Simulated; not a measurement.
Hexagonal diamond (lonsdaleite, C) under load (space group P6_3/mmc), PBE, rigid bands. Condition of this run: biaxial stress in the c plane of -33 GPa (compression positive) (the target of the relaxation). Band gap 3.52 eV, N_c = 1.27e19 cm⁻³ and N_v = 2.05e19 cm⁻³ at 300 K, conductivity masses along x (a = (2.57, 0.00, 0.00) Å; b = (-1.28, 2.23, 0.00) Å; c = (0.00, 0.00, 4.16) Å) of 0.509 mₑ (electrons) and 0.491 mₑ (holes). Take k_BT = 0.02585 eV.

**Question.** What built-in voltage has an abrupt junction with N_A = 1e17 and N_D = 1e18 cm⁻³, all dopants ionised?

**Answer.** V_bi = E_g/e − (k_BT/e) ln(N_c N_v/(N_A N_D)) = 3.52 − 0.02585 × 7.86 = 3.32 V, for the computed gap.

**Question.** What thermal injection velocity √(2k_BT/πm) limits a ballistic channel along the direction named?

**Answer.** 7.54e6 cm/s for electrons and 7.68e6 cm/s for holes, a ratio of √(m_h/m_e) = 0.982, for dilute carriers.

**Question.** A film of it is 2 nm thick, with its normal along the direction named. Estimate the confinement energies in an infinite well.

**Answer.** ħ²π²/(2m t²) = 0.376 eV·nm²/(m/mₑ × t²) gives 185 meV for electrons and 191 meV for holes, so the gap would widen to about 3.90 eV. Finite barriers and nonparabolic bands lower this, and with several valleys or bands the heaviest mass along the normal sets the lowest level, not this average.

Rigid bands with the computed gap; masses take one relaxation time for all states. Spin-orbit coupling is left out. Geometry: cell and atoms relaxed with PBEsol.
